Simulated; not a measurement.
Start from CdSe in the zinc blende structure (space group F-43m, No. 216; a = 6.196 Å). Axes: x, y, z lie along the cube axes.

All numbers come from PBE (plane waves to 420 eV, PAW, no SOC).

Strains are applied to the cell and any free atomic positions relax; under biaxial strain the out-of-plane vector relaxes too.

One change was made to it. Results:

The energy hardly moves; the valence-band top at Γ (three highest levels, from the VBM) goes from 0.00, 0.00, 0.00 eV to 0.00, 0.00, -0.03 eV; the electron mass goes from 0.052 mₑ (at Γ) to 0.053 mₑ (at Γ); the pressure (mean of the normal stresses, compression positive) goes up by 0.23 GPa to 0.22 GPa.

Q: Name the change that was made.
A) biaxial strain −2.50 %, plane normal [111], relaxed out of plane
B) biaxial strain +0.42 %, plane normal [111], relaxed out of plane
C) biaxial strain −2.08 %, plane normal [111], relaxed out of plane
D) biaxial strain −1.67 %, plane normal [111], relaxed out of plane
E) biaxial strain −0.42 %, plane normal [111], relaxed out of plane

A: E, biaxial strain −0.42 %, plane normal [111], relaxed out of plane. For comparison, the valence-band top at Γ in the other runs: biaxial strain −1.67 %, plane normal [111], relaxed out of plane gives 0.00, 0.00, -0.14 eV; biaxial strain +0.42 %, plane normal [111], relaxed out of plane gives 0.00, -0.03, -0.03 eV; biaxial strain −2.50 %, plane normal [111], relaxed out of plane gives 0.00, 0.00, -0.23 eV; biaxial strain −2.08 %, plane normal [111], relaxed out of plane gives 0.00, 0.00, -0.18 eV.

The levels and masses belong to the bands next to the band gap. Effective masses come from finite differences of ±0.01 Å⁻¹. Stability against distortions was not tested.

The program is a first-principles code.
